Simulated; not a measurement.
Pressure series in GaNi3

Take GaNi$_{3}$ in the Cu3Au type structure (space group Pm-3m, No. 221; a = 3.5294 Å; weakly magnetic in this calculation, from parallel starting moments on Ni (sensitive to the mesh)) as the base.

Cell and atoms are relaxed at each pressure.

Calculations: PBEsol, PAW, 420 eV (spin-orbit coupling left out).

Notes on the quantities. enthalpy: H = E + PV relative to the base's energy.

```
change            lattice parameter a  largest site moment       enthalpy
----------------  -------------------  -------------------  -------------
base                          3.529 Å              0.27 μB              –
pressure −2 GPa               3.541 Å              0.27 μB  -0.14 eV/atom
pressure −1 GPa               3.535 Å              0.27 μB  -0.07 eV/atom
pressure 0.3 GPa              3.528 Å              0.27 μB  +0.02 eV/atom
pressure 0.7 GPa              3.525 Å              0.26 μB  +0.05 eV/atom
pressure 1.5 GPa              3.521 Å              0.26 μB  +0.10 eV/atom
pressure 3 GPa                3.513 Å              0.26 μB  +0.20 eV/atom
pressure 5 GPa                3.503 Å              0.26 μB  +0.34 eV/atom
pressure 7.5 GPa              3.490 Å              0.25 μB  +0.51 eV/atom
pressure 10 GPa               3.479 Å              0.25 μB  +0.67 eV/atom
```

The real material is a paramagnet close to ferromagnetism, with no ordered moments: semilocal functionals, which leave out spin fluctuations, wrongly make it ferromagnetic. Load acts through the strain it causes; cell and atoms are relaxed under it. No phonon test of stability was made. No other phases were tried under pressure.
